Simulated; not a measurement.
**What tensor shear ε_xy = +1.82 % does to PtGe**

Base system: PtGe (space group Pnma, No. 62; a = 5.819 Å, b = 3.757 Å, c = 6.175 Å). Axes: x, y, z lie along a, b, c of the conventional cell.

Modification: a pure shear with ε_xy = ε_yx = 0.0182; the atoms relax in the strained cell.

Level of theory: Kohn–Sham DFT with the PBE functional, run with PAW and 420 eV plane waves, spin-orbit coupling left out. k-mesh 8×12×8 (Γ-centred); smearing 0.05 eV (Fermi–Dirac).

* **Space group**: P2_1/c (No. 14) (base Pnma (No. 62))
* **Shortest interatomic distance**: 2.506 Å (base 2.508 Å)
* **Energy relative to the base (free energy F)**: +3.6 meV/atom
* **Pressure (mean of the normal stresses, compression positive)**: 0.2 GPa (base 0.0 GPa)
* **Band gap**: zero (base zero)
* **Largest internal atomic displacement**: 0.015 Å
* **Stress (xx, yy, zz, yz, xz, xy; compression positive)**: (0.3, 0.3, 0.0, 0.0, 0.0, -1.9) GPa (rough)

Final structure:

```
PtGe
1.0
    5.81870     0.10590     0.00000
    0.06838     3.75708     0.00000
    0.00000     0.00000     6.17516
Pt Ge
4 4
Direct
  0.99691   0.25018   0.19215
  0.49691   0.25018   0.30785
  0.00309   0.74982   0.80785
  0.50309   0.74982   0.69215
  0.18567   0.24621   0.58827
  0.68567   0.24621   0.91173
  0.81433   0.75379   0.41173
  0.31433   0.75379   0.08827
```

Without a gap, meshes like the base's 8×12×8 leave anisotropic stresses uncertain by several tenths of a GPa, and small strain energies with them. No phonon test of stability was made. All final runs are without spin polarisation.
